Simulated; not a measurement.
Phonon-limited resistivity of YPd3 (Pm-3m) against temperature in μΩ·cm, PBEsol, DFPT electron-phonon coupling, linearised Boltzmann equation run with an electronic-structure code, harmonic crystal at a fixed cell.

```tsv
T	ρ
150 K	5.4
200 K	7.4
250 K	9.1
273 K	(withheld)
300 K	(withheld)
350 K	12.2
400 K	13.7
500 K	16.4
600 K	19.0
800 K	24
```

Problem. Some entries are withheld; supply them.

Solution. 
- 273 K, ρ: 9.9
- 300 K, ρ: 10.7

A metal at this level (no band gap). Only scattering by harmonic phonons is included (no impurities, grain boundaries, electron-electron scattering or thermal expansion). Spin-orbit coupling is left out. Halving the electron mesh (20x20x20) moves the resistivity by up to 14 %. Smearing 0.20 eV; phonons on a 4x4x4 q mesh, which this run doesn't test and which matters most at low temperature.

Formula and space group known from diffraction (Crystallography Open Database), not checked to be the room-temperature form: YPd3 (Pm-3m).
